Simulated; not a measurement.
Starting structure for Au on the 1x1 (100) surface of monoclinic ZrO2 (cut with top plane 2 O), one in a 1x1 cell, started at the site 'hollow O-O-O over O at depth 6.9 Å'.

Host crystal: monoclinic ZrO2, with a band gap (PBE, scalar-relativistic without spin-orbit coupling).

```
CELL_PARAMETERS angstrom
      5.24177     0.00000     0.00000
      0.00000     5.37884     0.00000
      0.00000     0.00000    29.00000
ATOMIC_POSITIONS crystal
  O  0.19624 0.87249 0.33776
  O  0.30376 0.37249 0.33776
  Zr 0.07348 0.16444 0.37438
  Zr 0.42652 0.66444 0.37438
  O  0.74107 0.90195 0.40069
  O  0.75893 0.40195 0.40069
  O  0.24260 0.43749 0.42438
  O  0.25740 0.93749 0.42438
  Zr 0.55443 0.17422 0.45111
  Zr 0.94557 0.67422 0.45111
  O  0.66766 0.50149 0.48762
  O  0.83234 0.00149 0.48762
  O  0.16766 0.67438 0.51238
  O  0.33234 0.17438 0.51238
  Zr 0.05443 0.00165 0.54889
  Zr 0.44557 0.50165 0.54889
  O  0.74260 0.73839 0.57562
  O  0.75740 0.23839 0.57562
  O  0.24107 0.27393 0.59931
  O  0.25893 0.77393 0.59931
  Zr 0.57348 0.01144 0.62562
  Zr 0.92652 0.51144 0.62562
  O  0.69624 0.30339 0.66224
  O  0.80376 0.80339 0.66224
  Au 0.19624 0.46226 0.72430
```

Calculation: PBE (plane waves to 420 eV, PAW).

Slab: 25 atoms, 9.4 Å thick at the start under the adsorbate (thin: gaps and levels are the slab's own); k 4x4x1, smearing 0.01 eV, dipole-corrected; 12 atoms held, the rest relaxed; no symmetry held; spin-polarised, no spin-orbit, no U, no dispersion correction. Held atoms (counted from 1): 1, 2, 3, 4, 5, 6, 7, 8, 9, 10, 11, 12.

Which atoms move most when this structure relaxes, how far, and what energy is gained?

the energy falls by 0.62 eV. The run ends with a moment of 1.0 μB a cell. At the end it is bonded to O + 2 Zr. In PBE it is, or lies within 0.03 eV of, the lowest of the starts that converged. Moves over a fifth of the largest (Å, atoms counted from 1):

| atom | Δx | Δy | Δz |
|---|---|---|---|
| Au25 | 0.66 | -0.06 | -0.74 |

Path of the relaxation:

```csv
step,E − E_final (eV),largest force component (eV/Å)
1,0.623,0.778
2,0.496,0.448
4,0.270,0.560
5,0.127,0.622
6,0.020,0.348
7,0.009,0.161
9,0.001,0.049
10,0.000,0.027
```
